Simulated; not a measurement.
**How far PBE and r2SCAN part for EuO, 7 layers**

Consider EuO in the rock salt structure (space group Fm-3m, No. 225; a = 5.062 Å; ferromagnetic). Axes: x, y, z lie along the cube axes.

(Cell as relaxed with PBE.)

Levels (PAW): PBE (420 eV, scalar-relativistic without spin-orbit coupling); r2SCAN (500 eV, without spin-orbit coupling).

Each level relaxes its own structure.

```
base                      PBE    r2SCAN
-------------------  --------  --------
volume per atom      16.21 Å³  16.07 Å³
lattice parameter a   5.062 Å   5.047 Å
band gap                 zero      zero
largest site moment   6.58 μB   6.65 μB
```

One thing is altered: a free-standing slab of 7 layers (14 atoms, 2 a layer) is cut normal to the z axis, with 15 Å of vacuum and the in-plane cell held at bulk.

```csv
quantity,PBE,r2SCAN
largest site moment,6.59 μB,…
excess energy per area of both faces (slab less bulk energy over the cell's area: twice a surface energy) (uncertain by up to 0.2 J/m²),1.1 J/m²,…
magnetic state,ferromagnetic,…
shortest interatomic distance,2.433 Å,…
```

**Question.** Given the PBE results, estimate those of r2SCAN.

**Answer.** 
- largest site moment, r2SCAN: 6.66 μB
- excess energy per area of both faces (slab less bulk energy over the cell's area: twice a surface energy) (uncertain by up to 0.2 J/m²), r2SCAN: 1.3 J/m²
- magnetic state, r2SCAN: ferromagnetic
- shortest interatomic distance, r2SCAN: 2.399 Å

PBE's largest site moment lies 0.07 μB below r2SCAN's; PBE's excess energy per area of both faces lies 0.2 J/m² below r2SCAN's; PBE's shortest interatomic distance lies 0.034 Å above r2SCAN's (1.4 %); the two agree on the magnetic state. Neither level is exact; r2SCAN is the comparison here, not a measurement.

The magnetic state is the one reached from the starting moments; the real material's order can differ, and small cells can't hold many antiferromagnetic ones. The state of the 4f shell was not checked for lower solutions. The excess energy carries the mismatch between the slab's and the bulk's meshes. No phonon test of stability was made. No Hubbard U is applied, and correlation can decide whether such a compound is a metal.
